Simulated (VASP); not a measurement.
# CaF2: energy against the displacement of an atom

CaF2 (fluorite, Fm-3m, 12.673 Å³/atom and stress up to 0.19 GPa in the relaxed cell, cube axes along x, y and z) under a displacement u of the F atom at (4.003, 4.003, 4.003) Å, one of the 3 atoms in the cell, and of all its periodic images, along (0, 0, 1). LDA in VASP (plane waves, PAW), 600 eV, 10×10×10 Γ-centred mesh, Gaussian smearing 0.05 eV; the cell and the other atoms are held. Against the start cell, which lies near the measured one, the relaxed cell differs by -6.6 % in volume; the values below rest on it.

Here q stands for square of the displacement and y for E less E0.

```csv
square of the displacement (Å²),E less E0 (meV/cell)
0.0000,0.0
0.0004,1.1
0.0016,4.3
0.0049,13.4
0.0324,?
```

The 4 complete rows are fitted with a straight line, y against q. Means: q 0.0017250, y 4.70. About the means, the sum of products is 0.040550 and the sum of squares of q is 1.4827e-5; the slope is their ratio. Least squares gives y = -0.02 + 2735·q. Residuals (row less fit): 0.02, 0.03, -0.06, 0.02; standard error 0.05 (degrees of freedom: 2). By symmetry the energy is the same for u and −u. Twice the slope is the force constant of this zone-centre displacement, 5.47 ± 0.02 eV/Å².

### Question
Predict the withheld y at q = 0.0324 from the fit, and compare with the calculation.

### Answer
y = -0.02 + 2735 × 0.0324 = 88.59 meV/cell. The calculation gives 89.3 meV/cell, 0.71 meV/cell above the prediction (0.8 % of the range of y in the table). The row lies outside the fitted rows, so this is an extrapolation. The scatter of the fitted rows lies at the last printed digit.

A polynomial of degree 2 through the 6 other runs of the series gives 89.3 there, so most of the miss is curvature that the fit leaves out. Rows are the converged runs of the series near zero and its far end, less any whose ions stayed unrelaxed beside relaxed ones; series whose fitted rows scatter by over a few per cent of the range, as at a crossing or softening among them, aren't shown in this form. Most that stay on the fit to the last digits aren't either.
